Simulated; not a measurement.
Consider PbTiO$_{3}$ in the cubic perovskite structure (space group Pm-3m, No. 221; a = 3.9195 Å).

All numbers come from an electronic-structure code, PBEsol, PAW, cutoff 420 eV, no SOC, earlier PAW set.

Before the change:

| Property | Result |
|---|---|
| Pressure | 0.00 GPa |

Now apply this change: the cell is scaled by 0.9738 in all directions; the atoms relax in the strained cell.

Question: Estimate the effect on the pressure.

Answer: The pressure goes from zero to 18.15 GPa.

Question: What does the calculation give for the mean gap deformation potential ΔEg/Δln V after the change?

Answer: The mean gap deformation potential ΔEg/Δln V is +1.9 eV.

Question: What does the calculation give for the energy relative to the base after the change?

Answer: The energy goes up by 49 meV/atom.

With Pb present, leaving out spin-orbit coupling can change the band edges. No phonon test of stability was made. The final runs are not spin-polarised. Many cubic perovskites are stable only at high temperature; tilts and polar distortions were not tested. This is not the structure that PbTiO3 has at room temperature and ambient pressure.
